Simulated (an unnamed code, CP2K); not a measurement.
A CP2K input for a self-consistent single point of WSi₂ (P1, 3 atoms in the cell) (DFT PBE, GPW, DZVP-MOLOPT-SR-GTH basis, GTH-PBE potentials (GTH_POTENTIALS)):

```
&GLOBAL
  PROJECT run
  RUN_TYPE ENERGY_FORCE
  PRINT_LEVEL LOW
&END GLOBAL
&FORCE_EVAL
  METHOD Quickstep
  STRESS_TENSOR ANALYTICAL
  &DFT
    BASIS_SET_FILE_NAME BASIS_MOLOPT
    POTENTIAL_FILE_NAME GTH_POTENTIALS
    &QS
      METHOD GPW
      EPS_DEFAULT 1E-11
    &END QS
    &MGRID
      CUTOFF 500
      REL_CUTOFF 60
      NGRIDS 5
    &END MGRID
    &SCF
      SCF_GUESS ATOMIC
      EPS_SCF 1E-7
      MAX_SCF 100
      ADDED_MOS 5
      &DIAGONALIZATION
        ALGORITHM STANDARD
      &END DIAGONALIZATION
      &MIXING
        METHOD BROYDEN_MIXING
        ALPHA 0.2
        NBUFFER 8
        BETA 1
      &END MIXING
      &SMEAR ON
        METHOD GAUSSIAN
        SIGMA [eV] 0.136
      &END SMEAR
    &END SCF
    &KPOINTS
      SCHEME MONKHORST-PACK 7 7 9
    &END KPOINTS
    &XC
      &XC_FUNCTIONAL PBE
      &END XC_FUNCTIONAL
    &END XC
    &PRINT
      &MO
        EIGENVALUES T
        OCCUPATION_NUMBERS T
        NDIGITS 8
        FILENAME mo
        &EACH
          QS_SCF 0
        &END EACH
        ADD_LAST NUMERIC
      &END MO
      &MULLIKEN OFF
      &END MULLIKEN
    &END PRINT
  &END DFT
  &SUBSYS
    &CELL
      ABC 4.52540300 4.52540336 4.52540330
      ALPHA_BETA_GAMMA 138.45422792 138.45422618 60.20803357
      PERIODIC XYZ
    &END CELL
    &COORD
      Si       4.49536766     2.59587333    -0.00096694
      Si       2.31490158     1.37070371    -0.06255605
      W       -0.03640699    -0.03926911     0.06352299
    &END COORD
    &KIND Si
      BASIS_SET DZVP-MOLOPT-SR-GTH-q4
      POTENTIAL GTH-PBE-q4
    &END KIND
    &KIND W
      BASIS_SET DZVP-MOLOPT-SR-GTH-q14
      POTENTIAL GTH-PBE-q14
    &END KIND
  &END SUBSYS
  &PRINT
    &FORCES ON
    &END FORCES
    &STRESS_TENSOR ON
    &END STRESS_TENSOR
  &END PRINT
&END FORCE_EVAL
```

Question: Translate this input to the unnamed code.

Answer: One input that does it (others would too):

Unnamed-code input:
```yaml
# WSi2
crystal:
  lattice:
    - [-1.60500000, 1.60500000, 3.91500000]
    - [1.60500000, -1.60500000, 3.91500000]
    - [1.60500000, 1.60500000, -3.91500000]
  atoms:
    - { symbol: Si, position: [0.66474000, 0.66076800, -0.00042600] }
    - { symbol: Si, position: [0.32434400, 0.33523900, -0.02756000] }
    - { symbol: W, position: [0.01091600, 0.00399400, 0.02798600] }
kpoints:
  mp_grid: { grid: [7, 7, 9] }
hamiltonian:
  xc: pbe
  pseudopotentials: { paw: { folder: ./paw }, kind: paw }
scf:
  occupations: { method: gaussian, width: 0.136 eV }
output:
  forces: true
  eigenvalues: true
  stress: true
```

Basis settings and potentials, where a program has them, do not carry over. This input uses DFT, PBE, plane waves, PAW files.

The starting cell has typed, rounded lattice constants, without a prior relaxation at this level. Its atoms were displaced at random from the sites of space group no. 139.
